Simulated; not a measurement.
A 16-atom cell of Ga(As,Sb) started in the zinc blende structure, site fractions As 0.125, Sb 0.875, short-range order -0.14 among the nearest mixed sites of the first mixed sublattice (0 is random, a negative value favours unlike neighbours), relaxed from a start without symmetry (P1). With one As atom per cell, repeated periodically, the arrangement is ordered. The mixed sublattice has 8 sites.

The mixing enthalpy is taken against the end members in the zinc blende type, relaxed in the same cell and mesh.

Methods: PBE (plane waves to 420 eV, PAW); PBE with spin-orbit coupling (plane waves to 420 eV, PAW). Geometries and values that name no level are of the first. Values not marked SOC have no spin–orbit coupling. Its k-point mesh 4×4×4, Fermi–Dirac width 0.01 eV.

```csv
cell,energy at zero smearing (eV)
GaAs,-69118.845
GaSb,-82142.667
Ga8AsSb7,-80514.482
```

Q: Work out the mixing enthalpy per mixed site and the interaction parameter Ω of a regular solution.

A: With x = 7/8 of the second end member, ΔH = [-80514.482 − 1/8 × (-69118.845) − 7/8 × (-82142.667)] / 8 = 25.9 meV against the separate end members. Ω = ΔH / x(1 − x) = 237 meV.
